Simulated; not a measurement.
Surface energy of the (111) surface of fcc Ni, ferromagnetic in its 1x1 cell, outermost plane spacing 2.03 Å in the ideal cut, worked from total energies, which count from the potentials' own zero.

Level of theory: PBE (plane waves to 420 eV, PAW).

Model: 12-atom slab, 22.4 Å thick at the start, 17x17x1 mesh, Fermi-Dirac 0.1 eV, dipole correction, all atoms relaxed; start symmetry kept, larger cells not searched; spin-polarised, no spin-orbit, no U.

| quantity | value |
|---|---|
| slab, Ni12 | -70075.3568 eV |
| bulk cell, Ni, on the slab's in-plane mesh | -5839.7218 eV |
| area of one face | 5.363 Å² |

Q: What surface energy follows, as the mean over the slab's two faces?

A: the slab holds N = 12 bulk cells, so E(slab) − N·E(bulk) = 1.305 eV. Divided by 2A = 10.73 Å² this is 121.7 meV/Å², and with 1 eV/Å² = 16.02 J/m², γ = 1.95 J/m².
